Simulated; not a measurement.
**CdTe: pressure −1 GPa**

Start from CdTe in the rock salt structure (space group Fm-3m, No. 225; a = 6.022 Å; a model cell).

Now apply this change: hydrostatic tension (pressure −1 GPa).

Level of theory: DFT with PBE-D3(BJ), PAW potentials and a 420 eV plane-wave cutoff, no spin-orbit coupling. Γ-centred 13×13×13 mesh, Fermi–Dirac width 0.05 eV.

The volume per atom increases by 0.55 Å³ (27.30 Å³ → 27.85 Å³) and the density shrinks by 0.14 g/cm³ to 7.16 g/cm³. The lattice parameter a grows by 0.0755 bohr, from 11.380 bohr to 11.456 bohr and the shortest interatomic distance goes up by 0.038 bohr to 5.728 bohr. The enthalpy H = E + PV relative to the base's energy is -0.17 eV/atom and the band gap remains zero.

Cost of the whole job for the changed cell (relaxation, final SCF and bands): around 18 core-seconds (rough).

Load acts through the strain it causes; cell and atoms are relaxed under it. Stability against distortions was not tested. The base started in Pnma and relaxed to Fm-3m at this level. The final runs are not spin-polarised. This is not the structure that CdTe has at room temperature and ambient pressure.
